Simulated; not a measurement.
Base system: CsSnBr3 in the cubic perovskite structure (space group Pm-3m, No. 221; a = 5.764 Å).

Now apply this change: hydrostatic tension (pressure −1 GPa).

Levels (PAW): PBEsol (420 eV, no spin-orbit coupling); r2SCAN (500 eV, scalar-relativistic without spin-orbit coupling); HSE06 (420 eV, spin-orbit coupling left out).

At the geometry relaxed with PBEsol, these levels gave the following band gaps, in shuffled order: (a) 0.49 eV, (b) 1.00 eV, (c) 0.74 eV.

Problem. Match each gap to its level.

Solution. (a) PBEsol; (b) HSE06; (c) r2SCAN.

Single points use the geometry relaxed with PBEsol. HSE06 gaps are upper bounds (no full band path). Load acts through the strain it causes; cell and atoms are relaxed under it. Whether these cells are dynamically stable was not tested. Many cubic perovskites are stable only at high temperature; tilts and polar distortions were not tested.
